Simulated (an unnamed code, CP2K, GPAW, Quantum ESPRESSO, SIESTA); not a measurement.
## Code comparison for K (Im-3m, 1 atom in the cell)

Relaxation of cell and atoms.

```
CELL_PARAMETERS angstrom
     -2.64000     2.64000     2.64000
      2.64000    -2.64000     2.64000
      2.64000     2.64000    -2.64000
ATOMIC_POSITIONS crystal
  K  0.00000 0.00000 0.00000
```

Shared settings, as the unnamed code writes them: kpoints.mp_grid.grid = 9 9 9; scf.occupations.method = gaussian; scf.occupations.width = 0.136 eV. Potentials and cutoffs stand in the table.

```
code                                                                                                                                model  final volume (Å³/atom)       cutoff
----------------  -----------------------------------------------------------------------------------------------------------------------  ----------------------  -----------
unnamed                                                                                                            PBE, default PAW files                   73.60      default
CP2K                                                              PBE, GPW, DZVP-MOLOPT-PBE-GTH basis, GTH-PBE potentials (POTENTIAL_UZH)                   75.52  grid 500 Ry
Quantum ESPRESSO                                                                        PBE, SSSP 1.1.2 efficiency (PBE) pseudopotentials                   72.94        50 Ry
GPAW                                                                                         PBE, GPAW PAW datasets PBE (gpaw-data 1.0.1)                   73.60       550 eV
SIESTA            GGA PBE, numerical atomic orbitals DZP, PseudoDojo PBE standard norm-conserving potentials (rewritten from UPF to PSML)                   75.65  grid 350 Ry
```

The spread over the programs that give each value: final volume within 2.71 Å³/atom.

CP2K and SIESTA use small atom-centred bases, whose incompleteness enters pressures, forces and empty levels differently from a plane-wave cutoff. The programs treat the finite-basis stress differently while the cell relaxes: the unnamed code adds an estimate of it.

The starting cell has typed, rounded lattice constants, without a prior relaxation at this level. Its volume is already 73.60 Å³/atom. GPAW took no relaxation step, as its stress (a pressure of -0.028 GPa) was within the stopping threshold, and the unnamed code's volume equals the starting one to the digits shown. Their exact agreement thus reflects the shared start. Potassium is so soft that small leftover stresses shift its volume noticeably, so part of the spread can come from the stopping thresholds.

Keys are those of the unnamed code.
